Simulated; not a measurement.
Cost and result by functional for the adsorption energy of SiH3 on the 1x1 (10-10) surface of wurtzite AlN (cut with top plane Al + N), one in a 2x1 cell, started at the site 'top Al #2', in the program (plane waves, PAW). Single points on the PBE structure, on one kind of machine; costs are rough ratios of the slab run's core time (references not counted) to the cheapest single point. r2SCAN's cost holds its higher cutoff (500 against 420 eV). Differences are taken against r2SCAN for comparison alone: no measured value is at hand, so the table doesn't rank accuracy. The points keep PBE's geometry, so the relaxation of a polaron and the settling of charge on one site are left out.

Model: 36-atom slab, 8.9 Å thick at the start under the adsorbate (thin: gaps and levels are the slab's own), 3x4x1 mesh, Fermi-Dirac 0.01 eV, dipole correction, 16 atoms held, the rest relaxed; no symmetry held; spin-polarised, ending with about 0.8 μB a cell; orders that need a larger cell were not tried, no spin-orbit, no U, no dispersion correction. At the end it is bonded to Al + N. In PBE it is, or lies within 0.03 eV of, the lowest of the starts that converged. These notes are the PBE run's. RPBE: The program's check for a lower electronic state was not made. r2SCAN: The program's check for a lower electronic state was not made. Adsorption energies are against SiH4(g) − ½ H2(g). A negative adsorption energy means that the adsorbate is more stable on the surface than in its reference.

| functional | relative cost | adsorption energy (eV) | less r2SCAN (eV) |
|---|---|---|---|
| RPBE | 1 | 0.05 | 0.40 |
| r2SCAN | 2 | -0.34 | 0.00 |
| PBE (the relaxed run's value) | – | -0.18 | 0.17 |

The values span 0.40 eV, while the single points' costs differ by a factor of roughly 2. Differences are of unrounded values.

The program is a quantum-chemistry and plane-wave code.
